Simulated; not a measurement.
Worked example: self-consistent single point of the (110) slab of GaAs (cut from a parent of space group no. 216; 8 atoms in the cell) in the unnamed code.

Computed with PBEsol, PAW files made with PBE (plane waves; the unnamed code).

The change in words: vacuum of 5 angstrom (first run: 14 Å). Reference geometry:
```yaml
crystal:
  lattice:
    - [5.67825, 0.00000, 0.00000]
    - [0.00000, 4.01513, 0.00000]
    - [0.00000, 0.00000, 20.02272]
  atoms:
    - { symbol: As, position: [0.25000, 0.25000, 0.34960] }
    - { symbol: As, position: [0.75000, 0.75000, 0.44987] }
    - { symbol: As, position: [0.25000, 0.25000, 0.55014] }
    - { symbol: As, position: [0.75000, 0.75000, 0.65040] }
    - { symbol: Ga, position: [0.00000, 0.25000, 0.44987] }
    - { symbol: Ga, position: [0.50000, 0.75000, 0.34960] }
    - { symbol: Ga, position: [0.00000, 0.25000, 0.65040] }
    - { symbol: Ga, position: [0.50000, 0.75000, 0.55014] }
```

Reference input (self-consistent single point, DFT, PBEsol, plane waves, PAW files made with PBE): basis.ecutwfc = 30.9 Ry; kpoints.mp_grid.grid = 3 5 1; hamiltonian.xc = pbesol; hamiltonian.pseudopotentials = {kind: paw} (the program's default PAW files); scf.occupations.method = fermi_dirac; scf.occupations.width = 0.0015 Ry. This run's input differs from it in these lines:

Unnamed-code input:
```diff
@@ -4,12 +4,12 @@
     - [0.000000, 4.015129, 0.000000]
-    - [0.000000, 0.000000, 20.022718]
+    - [0.000000, 0.000000, 11.022713]
   atoms:
-    - { symbol: As, position: [0.250000, 0.250000, 0.349603] }
-    - { symbol: As, position: [0.750000, 0.750000, 0.449869] }
-    - { symbol: As, position: [0.250000, 0.250000, 0.550135] }
-    - { symbol: As, position: [0.750000, 0.750000, 0.650397] }
-    - { symbol: Ga, position: [0.000000, 0.250000, 0.449869] }
-    - { symbol: Ga, position: [0.500000, 0.750000, 0.349603] }
-    - { symbol: Ga, position: [0.000000, 0.250000, 0.650397] }
-    - { symbol: Ga, position: [0.500000, 0.750000, 0.550135] }
+    - { symbol: As, position: [0.250000, 0.250000, 0.226804] }
+    - { symbol: As, position: [0.750000, 0.750000, 0.408937] }
+    - { symbol: As, position: [0.250000, 0.250000, 0.591070] }
+    - { symbol: As, position: [0.750000, 0.750000, 0.773196] }
+    - { symbol: Ga, position: [0.000000, 0.250000, 0.408937] }
+    - { symbol: Ga, position: [0.500000, 0.750000, 0.226804] }
+    - { symbol: Ga, position: [0.000000, 0.250000, 0.773196] }
+    - { symbol: Ga, position: [0.500000, 0.750000, 0.591070] }
 basis:
```

Output, abridged:

```
SCF iter   1: F=—  HF=-34224.936299 eV  |F-HF|=—  |Δ(HF+E_count)|=         —  Δρ=3.57e-2  dr2=2.88e0  ethr=3.10e-3  ⟨swp⟩=6.0  Hψ=1456  notcnv=0
all-band conjugate gradients solve this SCF's bands
preconditioner: auto → Resta (q_TF=auto, 2.384 Å⁻¹)
SCF iter   2: F=—  HF=-34224.354089 eV  |F-HF|=—  |Δ(HF+E_count)|=   5.82e-1  Δρ=1.78e-2  dr2=6.61e-1  ethr=2.57e-3  ⟨swp⟩=2.2  Hψ=522  notcnv=0  defer=32
   [... lines left out ...]
SCF iter   8: F=—  HF=-34224.178706 eV  |F-HF|=—  |Δ(HF+E_count)|=   5.55e-5  Δρ=5.12e-5  dr2=1.04e-5  ethr=4.21e-8  ⟨swp⟩=2.0  Hψ=720  notcnv=0  defer=29
SCF iter   9: F=—  HF=-34224.178736 eV  |F-HF|=—  |Δ(HF+E_count)|=   2.95e-5  Δρ=1.64e-5  dr2=1.78e-6  ethr=9.26e-9  ⟨swp⟩=2.5  Hψ=658  notcnv=0  defer=29
SCF iter  10: F=—  HF=-34224.178743 eV  |F-HF|=—  |Δ(HF+E_count)|=   7.32e-6  Δρ=6.64e-6  dr2=2.31e-7  ethr=1.59e-9  ⟨swp⟩=2.7  Hψ=721  notcnv=0  defer=29
SCF iter  11: F=-34224.178744 eV  HF=-34224.178743 eV  |F-HF|=1.64e-7  |Δ(HF+E_count)|=   3.31e-7  Δρ=4.86e-6  dr2=7.19e-8  ethr=8.93e-11  ⟨swp⟩=11.2  Hψ=2087  notcnv=0
SCF 1 converged in 11 iterations: F = -34224.178744 eV  dr2 = 7.19e-8
Free energy (F): -34224.178744 eV
Internal energy: -34224.178742 eV  (E = F + TS)
E sigma→0 (E₀):  -34224.178743 eV
Entropy (-TS):   -0.000001 eV (-0.000 meV/atom)
Fermi energy:    4.391953 eV
--- Forces (eV/Å), atoms counted from 1 ---
  atom   1  As     0.18881471     0.00000000    -1.11627815
  atom   2  As     0.55945197     0.00000000    -0.59616261
  atom   3  As     0.55945197     0.00000000     0.59616261
  atom   4  As     0.18881471     0.00000000     1.11627815
  atom   5  Ga     0.10015868     0.00000000     0.02407950
  atom   6  Ga    -0.84843171     0.00000000     1.21708890
  atom   7  Ga    -0.84843171     0.00000000    -1.21708890
  atom   8  Ga     0.10015868     0.00000000    -0.02407950
--- Stress (GPa, compression-positive) ---
       -1.927043       0.000000       0.000000
        0.000000      -1.531208       0.000000
        0.000000       0.000000       0.480668
  P = ⅓ Tr σ = -0.9925 GPa (-9.925 kbar)
  The stress holds the Pulay correction. Without it, at fixed plane waves, as pw.x and ABINIT print it: P = -1.0128 GPa
```

The run converged in 11 iterations. Against the reference run the free energy rises by 2.3 meV/atom, the largest force moves little (1.487 to 1.484 eV/Å) and the gap on the mesh goes from 0.572 to 0.451 eV.

The starting cell has typed, rounded lattice constants, without a prior relaxation at this level. The slab is cut from that crystal, and its faces are unrelaxed. Its lattice was rescaled by up to half a per cent. Spin polarisation is off, though cut faces can carry moments; a gap of a slab can lie between surface states. Forces in this geometry exceed 1 eV/Å.
